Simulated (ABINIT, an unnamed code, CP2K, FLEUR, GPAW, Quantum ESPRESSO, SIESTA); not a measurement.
## One structure in several programs: NbRu (P1, 2 atoms in the cell)

Self-consistent single point.

```
NbRu
1.0
    3.05347     0.00000     0.00000
    0.00000     3.05347     0.00000
    0.00000     0.00000     3.42502
Nb Ru
1 1
Direct
  0.00173   0.00592   0.99723
  0.49827   0.49408   0.50277
```

All programs got the same cell, k-point mesh and kind of occupations (in the unnamed code's words: kpoints.mp_grid.grid = 8 8 7; scf.occupations.method = fermi_dirac; scf.occupations.width = 0.0073 Ry); potentials, basis and cutoffs are each program's usual ones.

```csv
code,model,pressure (GPa),largest force (eV/Å),k-points,cutoff
ABINIT,"PBEsol, norm-conserving pseudopotentials (PseudoDojo nc-sr-04 PBEsol standard)",-7.13,0.156,226,1143 eV
FLEUR,"PBEsol, all-electron FLAPW (FLEUR), scalar-relativistic valence",–,0.165,226,Kmax 4.2 1/bohr
GPAW,"PBEsol, GPAW PAW datasets PBEsol (made by gpaw-setup)",-8.07,0.151,226,600 eV
Quantum ESPRESSO,"PBEsol, GBRV 1.5 ultrasoft (PBESOL) pseudopotentials",-7.73,0.153,226,40 Ry
CP2K,"PBEsol, GPW, DZVP-MOLOPT-SR-GTH basis, GTH-PBE potentials (GTH_POTENTIALS)",-6.88,0.154,226,grid 500 Ry
SIESTA,"GGA PBEsol, numerical atomic orbitals DZP, PseudoDojo PBEsol standard norm-conserving potentials (rewritten from UPF to PSML)",-8.90,0.184,232,grid 350 Ry
unnamed code,"PBEsol, PAW files made with PBE",-7.44,0.154,226,default
```

A dash marks a value that a program does not give, or that is left out as unsure.

The spread over the programs that give each value: pressure within 2.02 GPa; largest force within 0.033 eV/Å.

The starting cell comes from a database of computed structures (which also holds hypothetical and non-ambient phases and stackings), without a prior relaxation at this level. Its atoms were displaced at random from the sites of space group no. 123. On the unnamed code's run: Spin polarisation is off. In the base run, with a pressure of about -7 GPa the cell is away from its equilibrium volume at this level.

### Question
Why do the programs differ, and what cannot be compared?

### Answer
Differences of this kind can come from the potentials, where these differ, and from what each basis and cutoff leave unconverged. The valence holds different numbers of electrons (ABINIT 29, FLEUR 27, GPAW 29, Quantum ESPRESSO 29, CP2K 29, SIESTA 29, the unnamed code 29). The zero of total energies and Fermi levels follows the potentials and each program's conventions, so they are not compared here. CP2K and SIESTA use small atom-centred bases, whose incompleteness enters pressures, forces and empty levels differently from a plane-wave cutoff. FLEUR treats all electrons, but the usual bases taken here (sphere radii, linearisation, local orbitals, empty states) were not tested for convergence, so the values are no reference for the others. The unnamed code's pressure is given at a fixed set of plane waves, as the other plane-wave codes print theirs; with its correction for the finite basis it is -7.34 GPa. The unnamed code's smearing width was typed in Ry to four decimals, so it matches the others to a few per cent. The programs reduce the same mesh by symmetry to different extents, which changes the work and not the result. In the pressure, SIESTA (by 1.31) lies more than 1 GPa from the median of the plane-wave programs.

Left out of this page: Elk (not drawn, or without a comparable value).

Keys are those of the unnamed code.
